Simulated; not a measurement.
Base system: CuI in the zinc blende structure (space group F-43m, No. 216; a = 6.0209 Å).

The change: a fraction x = 0.5 of the I sites is given to Cl, ordered in a cell of 4 atoms (starting symmetry R3m) and fully relaxed.

The other end (x = 1) is CuCl in the zinc blende structure (space group F-43m, No. 216): 19.22 Å³/atom, gap 0.96 eV.

Levels (PAW, earlier PAW set): r2SCAN (500 eV, spin-orbit coupling left out); HSE06 (420 eV, no SOC).

The geometry is relaxed with r2SCAN.

| Item | Value |
|---|---|
| r2SCAN band gap | 0.89 eV |

Predict the band gap from HSE06.

The band gap rises by 1.097 eV to 1.98 eV.

Single points use the geometry relaxed with r2SCAN. These are small ordered cells, not random alloys; other orderings at the same x differ. With I present, leaving out spin-orbit coupling can change the band edges. Whether these cells are dynamically stable was not tested. No Hubbard U is applied. The final runs are not spin-polarised.
